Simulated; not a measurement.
Step 2 of the relaxation of S on the Se site in zinc-blende ZnSe, charge 0: positions (Å) and forces (eV/Å). Method: PBE, PAW (plane waves to 420 eV). 2×2×2 shifted k-points, no spin polarisation. The relaxation began from host sites, with small random moves. Other starts of this defect can end lower.

```
64
Lattice="11.4690 0.0000 0.0000 0.0000 0.0000 -11.4690 0.0000 11.4690 0.0000" Properties=species:S:1:pos:R:3:forces:R:3 pbc="T T T"
Zn     0.0119    -0.0043     0.0005   -0.0272    0.0221    0.0078
Zn    -0.0080     2.9049    -2.8468    0.2610    0.0748    0.1596
Zn     2.7986     2.9245    -0.0322    0.0010    0.0565   -0.1366
Zn     2.8728     0.0020    -2.8602   -0.0122    0.0159   -0.0221
S      1.4234     4.2995    -1.4387   -0.0719    0.0117   -0.0360
Se     1.4344     1.4524    -4.2795   -0.0278   -0.0174    0.0085
Se     4.2782     1.4529    -1.4249   -0.0142    0.0132    0.0304
Se     4.2833     4.3014    -4.2828    0.0099   -0.0133   -0.0017
Zn     0.0250     5.7136    -0.0624    0.1673   -0.1754    0.0094
Zn     0.0060     8.5983    -2.8589   -0.0185    0.0108   -0.0285
Zn     2.8774     8.5932    -0.0013   -0.0116    0.0180    0.0211
Zn     2.7989     5.6902    -2.8455    0.0108   -0.1030    0.1795
Se     1.4393    10.0344    -1.4323    0.0063   -0.0178    0.0081
Se     1.4363     7.1547    -4.2863   -0.0343    0.0705   -0.0706
Se     4.2829     7.1520    -1.4437   -0.0295   -0.0295   -0.0219
Se     4.3006    10.0349    -4.2954    0.0229    0.0161   -0.0101
Zn     0.0119     0.0168    -5.7261   -0.0129   -0.0143    0.0047
Zn    -0.0014     2.8777    -8.6084   -0.0102   -0.0160    0.0071
Zn     2.8711     2.8598    -5.7257   -0.0060    0.0224   -0.0148
Zn     2.8617     0.0102    -8.6080    0.0146   -0.0139   -0.0015
Se     1.4382     4.2983    -7.1678   -0.0054   -0.0167    0.0125
Se     1.4350     1.4527   -10.0492   -0.0374   -0.0314    0.0318
Se     4.2993     1.4370    -7.1706    0.0129    0.0059   -0.0021
Se     4.2846     4.2987   -10.0502   -0.0314    0.0256    0.0012
Zn     0.0114     5.7375    -5.7410   -0.0354   -0.0001    0.0128
Zn     0.0099     8.5940    -8.6055   -0.0285    0.0007   -0.0031
Zn     2.8762     8.5981    -5.7322   -0.0229   -0.0064    0.0173
Zn     2.8566     5.7321    -8.6073    0.0372    0.0200   -0.0030
Se     1.4341    10.0363    -7.1659    0.0150    0.0071   -0.0003
Se     1.4291     7.1559   -10.0523    0.0082   -0.0113   -0.0212
Se     4.2993     7.1630    -7.1676   -0.0021   -0.0285   -0.0016
Se     4.3012    10.0411   -10.0367   -0.0080   -0.0192   -0.0030
Zn     5.7286     0.0100    -0.0087   -0.0194    0.0054    0.0194
Zn     5.7234     2.8649    -2.8548    0.0170    0.0089   -0.0244
Zn     8.6051     2.8713    -0.0026   -0.0148   -0.0028    0.0325
Zn     8.6170     0.0073    -2.8660   -0.0197    0.0037    0.0051
Se     7.1637     4.3035    -1.4290   -0.0058   -0.0155   -0.0084
Se     7.1682     1.4378    -4.2946   -0.0032    0.0029    0.0171
Se    10.0506     1.4473    -1.4280   -0.0261   -0.0452    0.0002
Se    10.0490     4.3061    -4.2895   -0.0848    0.0480   -0.0777
Zn     5.7174     5.7374    -0.0038    0.0318    0.0097    0.0121
Zn     5.7328     8.5919    -2.8614   -0.0121    0.0105   -0.0085
Zn     8.6027     8.6068     0.0005    0.0148   -0.0427    0.0070
Zn     8.5957     5.7326    -2.8612    0.0098    0.0059   -0.0270
Se     7.1691    10.0397    -1.4337    0.0025   -0.0048   -0.0239
Se     7.1670     7.1667    -4.3006    0.0150   -0.0047   -0.0002
Se    10.0476     7.1542    -1.4330   -0.0878    0.0928   -0.0431
Se    10.0431    10.0374    -4.2984    0.0217    0.0016    0.0062
Zn     5.7342     0.0087    -5.7319    0.0024   -0.0331   -0.0048
Zn     5.7277     2.8762    -8.6147    0.0088   -0.0227    0.0276
Zn     8.6061     2.8640    -5.7291    0.0107    0.0214    0.0081
Zn     8.6020     0.0007    -8.6033    0.0025    0.0070    0.0047
Se     7.1695     4.3016    -7.1663   -0.0080   -0.0176   -0.0167
Se     7.1652     1.4352   -10.0388    0.0270    0.0159    0.0009
Se    10.0397     1.4385    -7.1685   -0.0008   -0.0090   -0.0112
Se    10.0502     4.3077   -10.0539   -0.0087    0.0199   -0.0008
Zn     5.7274     5.7206    -5.7229   -0.0088    0.0390   -0.0108
Zn     5.7292     8.6003    -8.5989    0.0233    0.0032   -0.0177
Zn     8.6051     8.6089    -5.7308   -0.0058   -0.0205   -0.0076
Zn     8.6039     5.7345    -8.6099    0.0242   -0.0107    0.0003
Se     7.1687    10.0361    -7.1676   -0.0132    0.0124    0.0087
Se     7.1675     7.1640   -10.0384   -0.0324    0.0320   -0.0119
Se    10.0355     7.1679    -7.1687    0.0119    0.0003    0.0057
Se    10.0403    10.0346   -10.0359    0.0083    0.0118    0.0051
```

The cell's energy here lies 0.023 eV above the relaxed end, reached after 4 steps.
